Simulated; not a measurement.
Consider a periodic stack without vacuum, fcc Al (0 0 1) on tetragonal BaTiO3 (0 0 1) (film strained to the substrate, started from cuts of the bulks and a machine-learned relaxation; slabs Ba4Ti4O12 and Al12, which can lie off the formulas): substrate slab Ba4Ti4O12, film Al12, surface cells [[0, 1], [-1, 0]] and [[0, -1], [2, 1]], film strained by -1.4 and -1.4 %, outermost planes BaO/OTi and Al/Al as cut, which need not be the usual terminations and can put a slab off its formula. Its start:

```xyz
32
Lattice="3.9857 0.0000 -0.0017 0.0000 3.9857 0.0017 -1.3433 1.3433 30.9761" Properties=species:S:1:pos:R:3 pbc="T T T"
Ba     0.0497     3.9360     1.6432
Ti     2.0339     1.9518     3.7171
O      2.0308     1.9549     1.8959
O      2.0224     3.9577     3.8950
O      0.0281     1.9633     3.8950
Ba     0.0266     3.9591     5.8859
Ti     2.0204     1.9653     7.9281
O      2.0103     1.9755     6.1046
O      1.9928     3.9890     8.1486
O     -0.0033     1.9929     8.1486
Ba     0.0044     3.9813    10.0993
Ti     1.9946     1.9911    12.1728
O      1.9887     1.9970    10.3701
O      1.9822     3.9979    12.4136
O     -0.0121     2.0036    12.4136
Ba     0.0016     3.9841    14.3348
Ti     1.9959     1.9899    16.5362
O      1.9918     1.9939    14.7311
O      2.3155     3.8880    16.7840
O      0.0977     1.6702    16.7841
Al    -0.7844     2.7748    21.1251
Al     1.2109     4.7701    21.1251
Al     1.2158     2.7699    19.2901
Al    -0.5234     4.5091    18.1651
Al    -0.7399     2.7349    25.1987
Al     1.2508     4.7256    25.1987
Al     1.2338     2.7519    23.2006
Al    -0.7648     4.7505    23.1072
Al    -0.7400     2.7570    29.2660
Al     1.2288     4.7258    29.2660
Al     1.2593     2.7264    27.2431
Al    -0.7453     4.7310    27.2411
```

The start was prepared with a machine-learned potential, and the result is one local minimum, with the in-plane cell held and forces under 0.04 eV/Å; the film can end far from its bulk form.

The numbers are results of PBE (plane waves to 420 eV, PAW), not measurements. Scalar-relativistic, without spin–orbit coupling; the runs are not spin-polarised; PBE gaps are too small against experiment. Its k-point mesh 8×8×1, Fermi–Dirac width 0.05 eV.

Task: Predict the relaxed interface.

Result: 
- period = 31.15 Å
- heights between the nearest atoms of the two slabs at the two interfaces = 1.45 and 3.32 Å
- Al–Ba contacts across the interfaces within 1.22 times the sum of covalent radii = 5, mean 3.90 Å
- Al–Ti contacts across the interfaces within 1.22 times the sum of covalent radii = 4, mean 3.13 Å
- Al–O contacts across the interfaces within 1.22 times the sum of covalent radii = 2, mean 1.98 Å
